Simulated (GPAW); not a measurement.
A user runs GPAW on ZrO₂ (P4_2/nmc, 6 atoms in the cell) and asks whether the run is sound. The aim is a self-consistent single point with DFT LDA (Perdew-Wang 92), plane waves, GPAW PAW datasets LDA (gpaw-data 1.0.1).

The input file:

```python
from ase import Atoms
from ase.units import GPa
from gpaw import GPAW

atoms = Atoms(['Zr', 'Zr', 'O', 'O', 'O', 'O'],
              cell=[[3.566688, 0.000000, 0.000000],
                    [0.000000, 3.566688, 0.000000],
                    [0.000000, 0.000000, 5.176566]],
              scaled_positions=[[0.000000, 0.000000, 0.000000],
                                [0.500000, 0.500000, 0.500000],
                                [0.000000, 0.500000, 0.301770],
                                [0.000000, 0.500000, 0.801770],
                                [0.500000, 0.000000, 0.198230],
                                [0.500000, 0.000000, 0.698230]],
              pbc=True)

calc = GPAW(mode={'name': 'pw', 'ecut': 200},
            xc='LDA',
            kpts={'size': (6, 6, 3), 'gamma': True},
            occupations={'name': 'fermi-dirac', 'width': 0.0},
            nbands=-6,
            convergence={'density': 1e-05, 'bands': -4},
            symmetry={'symmorphic': False, 'tolerance': 0.0005},
            maxiter=120,
            txt='-')

atoms.calc = calc

energy = atoms.get_potential_energy()
print('Energy (eV):', round(energy, 6))
forces = atoms.get_forces()
print('Forces (eV/Ang):')
print(forces.round(5))
stress = atoms.get_stress()
print('Stress (GPa, Voigt):', (stress / GPa).round(4))
```

The program printed (abridged):

```
Input parameters:
  convergence: {bands: -4,
                density: 1e-05}
  kpts: {gamma: True,
         size: (6, 6, 3)}
  maxiter: 120
  mode: {ecut: 200,
         name: pw}
  nbands: -6
  occupations: {name: fermi-dirac,
                width: 0.0}
  symmetry: {symmorphic: False,
   [... lines left out ...]
    NoExternalPotential

Number of atoms: 6
Number of atomic orbitals: 42
Number of bands in calculation: 30
Number of valence electrons: 48
Bands to converge: 26

Density initialized from atomic densities
  30 bands from LCAO basis set

Atomic positions and initial magnetic moments

Positions:
   0 Zr     0.000000    0.000000    0.000000    ( 0.0000,  0.0000,  0.0000)
   1 Zr     1.783344    1.783344    2.588283    ( 0.0000,  0.0000,  0.0000)
   2 O      0.000000    1.783344    1.562132    ( 0.0000,  0.0000,  0.0000)
   3 O      0.000000    1.783344    4.150415    ( 0.0000,  0.0000,  0.0000)
   4 O      1.783344    0.000000    1.026151    ( 0.0000,  0.0000,  0.0000)
   5 O      1.783344    0.000000    3.614434    ( 0.0000,  0.0000,  0.0000)

Unit cell:
           periodic     x           y           z      points  spacing
  1. axis:    yes    3.566688    0.000000    0.000000    12     0.2972
  2. axis:    yes    0.000000    3.566688    0.000000    12     0.2972
  3. axis:    yes    0.000000    0.000000    5.176566    18     0.2876

  Lengths:   3.566688   3.566688   5.176566
  Angles:   90.000000  90.000000  90.000000

Effective grid spacing dv^(1/3) = 0.2940
     iter     time        total  log10-change:
                         energy   eigst   dens
iter:   1 --:--:--    24.994588   +0.41
iter:   2 --:--:--    25.775075   -0.66  -0.94
iter:   3 --:--:--    32.975451   -0.37  -0.97
iter:   4 --:--:--    32.274622   -0.65  -1.16
iter:   5 --:--:--    34.123632   -0.71  -1.09
iter:   6 --:--:--    34.095644   -0.85  -1.50
iter:   7 --:--:--    33.886616   -1.31  -2.05
iter:   8 --:--:--    34.203883   -1.72  -1.73
iter:   9 --:--:--    34.231088   -2.13  -2.00
iter:  10 --:--:--    34.241172   -2.47  -2.21
   [... lines left out ...]
iter:  22 --:--:--    34.246767c  -6.86  -4.37
iter:  23 --:--:--    34.246765c  -6.19  -4.32
iter:  24 --:--:--    34.246766c  -7.30  -4.36
iter:  25 --:--:--    34.246767c  -7.44c -4.43
iter:  26 --:--:--    34.246762c  -6.26  -4.48
iter:  27 --:--:--    34.246768c  -6.06  -4.19
iter:  28 --:--:--    34.246767c  -6.84  -4.91
iter:  29 --:--:--    34.246767c  -8.26c -4.95
iter:  30 --:--:--    34.246768c  -8.07c -4.90
iter:  31 --:--:--    34.246767c  -7.27  -5.02c
iter:  32 --:--:--    34.246768c  -7.55c -4.89
iter:  33 --:--:--    34.246768c  -9.22c -5.46c
Converged after 33 iterations.

Dipole moment: (0.000000, 0.000000, 0.000000) |e|*Ang

Energy contributions relative to reference atoms: (reference = -203684.757664)

Kinetic:       -215.408073
Potential:     +272.469626
External:        +0.000000
XC:             -24.878384
Entropy (-ST):   +0.000000
Local:           +2.063598
SIC:             +0.000000
--------------------------
Free energy:    +34.246768
Extrapolated:   +34.246768

Showing only first 2 kpts
 Kpt  Band  Eigenvalues  Occupancy
  0    22      8.58784    2.00000
  0    23      8.59854    2.00000
  0    24     11.95470    0.00000
  0    25     12.39437    0.00000

  1    22      8.75617    2.00000
  1    23      8.75617    2.00000
  1    24     12.25728    0.00000
  1    25     12.95817    0.00000

   [... lines left out ...]
Fermi level: 10.46179
Gap: 2.986 eV
Direct gap: 3.356 eV
   [... lines left out ...]
  1 Zr    0.00000    0.00000    0.00000
  2 O     0.00000    0.00000   -0.20027
  3 O     0.00000    0.00000   -0.20027
  4 O     0.00000    0.00000    0.20027
  5 O     0.00000    0.00000    0.20027

Stress tensor:
     1.960103     0.000000     0.000000
     0.000000     1.960103     0.000000
     0.000000     0.000000     1.977569
Stress (GPa, Voigt): [314.043  314.043  316.8415   0.       0.       0.    ]
```

### Question
Is anything amiss in this input, and did it matter?

### Answer
The run is not sound. The fault is a basis or grid far too coarse for these potentials. Far below the cutoff that the potentials were made for, the basis cannot represent the orbitals near the nuclei, and energies, forces and above all the stress go wrong. To fix it, restore the cutoff that the potentials need and check convergence. The run converged in 33 iterations without an error; against the sound input the free energy rises by 16.0 eV/atom, the largest force goes from 0.029 to 0.200 eV/Å and the gap on the mesh goes from 4.058 to 2.986 eV.

The sound input it was made from differs as follows (other fixes are possible):
```diff
-calc = GPAW(mode={'name': 'pw', 'ecut': 200},
+calc = GPAW(mode={'name': 'pw', 'ecut': 950},
```

With that input, the run converged in 33 iterations: free energy E − TS (from the program's reference atoms) -61.9444 eV; top of the valence band (on the code's own zero) 7.16 eV; gap on the k-point mesh 4.06 eV; largest force (vector length) 0.029 eV/Å (DFT LDA (Perdew-Wang 92), plane waves, GPAW PAW datasets LDA (gpaw-data 1.0.1)).

On the sound input: the starting cell comes from a database of computed structures (which also holds hypothetical and non-ambient phases and stackings), without a prior relaxation at this level. Its lattice was rescaled by a random factor within 2.5 % of one.
